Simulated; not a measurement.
Starting geometry of a relaxation of a model of amorphous Si32La4O74 on silicon (110), as a machine-learned potential (CHGNet) left it. It is a model cell: composition and starting density were chosen by hand.

```xyz
182
Lattice="10.9400 0.0000 0.0000 0.0000 11.6036 0.0000 0.0000 0.0000 24.4687" Properties=species:S:1:pos:R:3 pbc="T T T"
Si     3.0193     0.0626     0.4946
Si     1.5601     1.8539     0.4688
Si     2.9131     3.7510     0.3788
Si     1.4948     5.4954    24.3314
Si     3.1521     8.2157    24.4400
Si     1.5870     9.8307     0.4056
Si     8.5367     0.1404     0.5040
Si     7.5995     2.8580     1.1838
Si     9.1041     5.0895     0.0897
Si     6.4338     5.7118     0.1530
Si     8.4302     8.2971     0.4173
Si     6.9508    10.0584     0.4497
Si     4.3428     0.1986     2.3656
Si     0.1288     1.9905     2.3163
Si     4.1921     3.9849     2.3113
Si     0.1379     5.7815     2.0066
Si     4.2239     7.9142     2.0685
Si     0.1639     9.7199     2.2571
Si     9.7675     0.0580     2.4308
Si     5.6889     2.1918     2.4060
Si     9.5740     3.7904     2.2698
Si     5.4761     5.9439     2.1912
Si     9.7702     7.7877     2.2189
Si     5.5860     9.8209     2.3239
Si     2.8313     0.1097     4.1750
Si     1.4625     2.0373     4.2274
Si     2.8097     3.9706     4.2135
Si     1.4363     5.8730     4.0264
Si     2.8284     7.8095     4.0069
Si     1.4925     9.7533     4.1742
Si     8.2952     0.0915     4.2611
Si     6.9529     2.0503     4.3619
Si     8.3200     3.9727     4.2780
Si     6.9595     5.8926     4.0971
Si     8.3398     7.8081     4.1225
Si     6.9893     9.7401     4.2041
Si     4.2506     0.0785     6.0203
Si     0.0580     2.0320     6.1203
Si     4.1837     4.0007     6.1485
Si     0.0195     5.8888     5.9905
Si     4.2116     7.8206     5.9343
Si     0.0907     9.7619     6.0964
Si     9.6573     0.0914     6.1492
Si     5.5424     2.0415     6.2352
Si     9.6069     3.9458     6.2491
Si     5.5722     5.8975     6.0164
Si     9.6435     7.8298     6.0925
Si     5.5877     9.7328     6.0753
Si     2.9585     0.0921     7.9269
Si     1.6290     2.0368     7.8549
Si     2.7313     4.0860     8.0174
Si     1.3303     5.9866     7.9054
Si     2.7875     7.8618     7.7866
Si     1.5151     9.7954     7.9670
Si     8.2773     0.0915     8.0549
Si     6.6726     1.8023     8.2834
Si     8.1723     3.8804     8.2366
Si     6.8834     5.8651     7.9752
Si     8.2316     7.8298     8.0384
Si     6.9269     9.7571     8.0285
Si     4.7519     0.4623     9.4261
Si     0.6938     1.7090     9.9195
Si     3.6046     4.4328    10.1611
Si    10.8229     6.1702     9.7949
Si     4.0486     8.0413     9.7154
Si     0.1677     9.7052     9.9029
Si     9.9486     0.0817     9.7289
Si     7.0067     0.4698    11.6856
Si     9.6300     4.1470    10.1253
Si     5.3260     6.0388     9.7052
Si     9.4713     8.0545    10.0229
Si     5.5754     9.9122     9.9320
Si     9.1101    10.4681    14.5139
Si     8.7328     7.4631    18.3765
Si     9.3025     0.1437    11.9199
Si     0.1408     1.9552    15.4281
Si     5.8807     8.7449    18.7168
Si     8.3291     1.7993    15.2899
Si     3.5551     1.5151    11.1507
Si     3.6946     3.7971    18.2243
Si     1.9081     0.3659    20.3409
Si     1.6913     6.5751    11.1554
Si     7.7396     3.2836    12.5708
Si     0.0916     6.6449    13.9140
Si    10.3556     4.1428    22.4199
Si     4.8193     6.2831    17.3995
Si     8.2838     7.8921    13.0487
Si     5.7657     2.8111    20.1536
Si     2.0407     9.9261    18.2201
Si     2.9006     0.1310    15.7436
Si     4.2516    11.0049    13.0568
Si     0.9200     4.7079    14.8162
Si     5.1377     2.4726    15.8011
Si     7.2101     5.1349    19.0982
Si    10.6215     2.4876    19.8521
Si     4.8347    10.2857    22.8554
Si     6.1606     5.8650    12.7059
Si     4.1116     5.0580    14.5921
Si     0.7225     3.3285    17.2067
Si    10.1832    10.0067    22.9479
Si     4.9457    11.4491    19.8811
Si     0.0725     1.3769    23.2283
Si    10.7550     8.6287    16.3190
Si     4.7265     4.4708    22.3814
La     9.5992    10.7637    19.3093
La     3.5766     7.5326    20.9226
La     1.4777     9.5722    12.8980
La     7.8056     7.5166    21.6045
O      5.9233     1.1633    20.0444
O      7.8920     1.6648     0.1089
O      0.8884     9.0430    17.4429
O      9.2711     8.1272    19.7486
O      2.8196     8.9796    19.2405
O     10.8916     3.1038    10.3727
O      6.2062     5.6373    17.9023
O      6.8710     7.1610    13.4076
O      4.6298     6.0241    15.8114
O      8.2248     0.1254    14.9899
O      7.3725     8.4050    18.0751
O      6.3840     9.9940    23.2744
O      1.0907     7.1341    12.6557
O      8.4828     2.5659    13.8356
O      0.6444     4.8216    16.4596
O      2.5107     5.1774    11.2400
O      6.9794     3.5057    19.2676
O      4.6897     3.5265    14.6331
O      2.5049     5.0024    14.5644
O      3.9078     3.5755    23.4729
O      1.0913    11.0138    19.0908
O      9.1034     5.1515    22.8260
O      4.6225     5.7883    13.2321
O      9.6554    11.4732    23.6667
O      4.2615     3.2025    19.6175
O      3.4200     0.3629    19.5655
O      6.7004     2.0737    15.7343
O      4.8236     3.2892    17.1682
O      3.1815    10.7647    14.4373
O      8.7482     3.9731    11.5163
O      8.5449     8.2633    11.5029
O      6.8948     4.5118    13.2325
O      2.8546    10.7535    17.0551
O      5.7757     8.1905    20.2443
O     10.0624    10.0182    15.7849
O      1.4550     0.8249    15.4370
O      4.1671     1.1502    15.8281
O      0.7662     4.9099    22.9081
O      9.6540     7.6946    17.0388
O      4.8371     7.8903    17.7391
O      2.3924     6.8449    23.8029
O      5.5643    10.3843    18.7514
O      0.8056     9.8639    23.3265
O      7.0039     5.7919    20.5508
O      9.8295    10.1977    21.3913
O     10.0703    10.8529    13.2091
O      4.0972    11.4990    23.6152
O      3.6325     5.4658    18.2161
O      2.2343     3.2226    17.8718
O      8.2181     9.1768    14.0946
O      3.8676     5.3912    21.3744
O      4.0582     8.8001    23.0487
O      9.5350     1.2938    19.9195
O     10.0516     2.7216    23.1912
O      7.6251     6.8819    24.2677
O      4.8581    10.5854    21.2570
O      9.3504     8.6732    23.4738
O      5.7692     3.3834    21.6797
O      4.0352     3.0759    10.9927
O      8.6001     5.8320    18.5136
O      2.7670     7.8027    10.8788
O      6.8007     2.1365    11.8722
O      7.4028     4.2801     0.1185
O      5.5844     5.6259    23.2554
O      0.5651     3.1801    14.2681
O      0.5246     7.9002    15.0320
O     10.3823     3.7885    20.8422
O      3.3499    10.1407    11.9944
O      1.1982     1.8485    20.1179
O      3.9803     1.0198    12.6527
O      1.9156     1.3585    11.0311
O      6.2613     6.0222    11.1124
O      9.4647     6.8831    13.5999
O     10.5810     3.2610    18.4065
```

These are PBE, scalar-relativistic without spin-orbit coupling (plane waves to 420 eV, PAW) values and carry that method's errors. Sampling: the zone centre alone; Fermi-Dirac width 0.05 eV; no spin polarisation. The cell may change along c alone.

Cut-offs for bonds: Si-Si 2.60 Å, Si-La 3.20 Å, Si-O 2.02 Å, La-La 3.96 Å, La-O 3.00 Å, O-O 1.58 Å. Two cations that share two anions don't count as bonded, nor two that share one unless they lie closer than Si-Si 2.38 Å, Si-La 3.11 Å, La-La 3.85 Å.

Task: What does the relaxation do?

Result: The energy falls by 26 meV/atom in 27 steps, and the largest force component goes from 1.71 to 0.026 eV/Å. Self-consistency was reached. The volume changes by +2.4 %, to 3181.8 Å³ (the energy change holds a step of up to some meV/atom where a fresh plane-wave basis is taken at the new cell). Stress components of up to 1.1 GPa stay. Mean coordination at one set of cut-offs (metal atoms count anions alone where O, N, F or Cl are present; crystal and film together): Si 3.88 to 3.93, La 5.00 to 5.25, O 2.18 to 2.19. A later run seeded with moments lost them.

Task: Which 6 atoms move most, and how (Å, apart from the cell's own change and a common shift)?

Result: 
```csv
atom,dx,dy,dz
O140,-0.44,-0.47,-0.81
O116,0.51,-0.66,-0.15
La105,0.50,-0.03,0.45
Si68,-0.18,-0.62,0.14
O170,0.03,-0.57,-0.31
O126,0.56,0.10,0.27
```
